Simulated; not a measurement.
System: Al2O3 (C2/m, No. 12, 10 atoms in the cell; start mp-7048; another space group than a measured phase of this formula). Method: LDA (plane waves, PAW).

Settings: plane-wave cutoff 500 eV, 14×14×8 k mesh (along the axes of the cell as run), gaussian smearing 0.02 eV, scalar-relativistic PAW data made under PBE.

Cell (relaxed at this level):

Al2O3 has the monoclinic space group C2/m (No. 12), Pearson symbol mS20. Cell: a = 11.6940 Å, b = 2.8919 Å, c = 5.5845 Å, α = γ = 90.00°, β = 104.08°. Al1 on 4i is coordinated by 4 O at 1.746–1.785 Å (tetrahedral). Al2 on 4i sees 6 O at 1.853–1.980 Å (octahedral). O1 on 4i is coordinated by 1 Al at 1.746 Å and 2 Al at 1.861 Å. O2 on 4i sees 2 Al at 1.746 Å and 1 Al at 1.853 Å (trigonal planar). O3 on 4i is coordinated by 1 Al at 1.785 Å and 3 Al at 1.921–1.980 Å. (Neighbours: up to the widest gap in distance over summed covalent radii, below 1.35, at either atom; cation-cation and far metal-metal contacts left out.)
(The calculation used a cell of 10 atoms; values per cell refer to that cell.)

Task: What does this level give for the band gap?

Result: 
- band gap: 4.84 eV (on the SCF k mesh)

Note: the relaxation could not lower the start's symmetry, so the cell can be a saddle point above a distorted one.

Static lattice: no zero-point or thermal effects.

A start named mp-… is a Materials Project structure, which need not be a measured phase.

The program is an electronic-structure code.
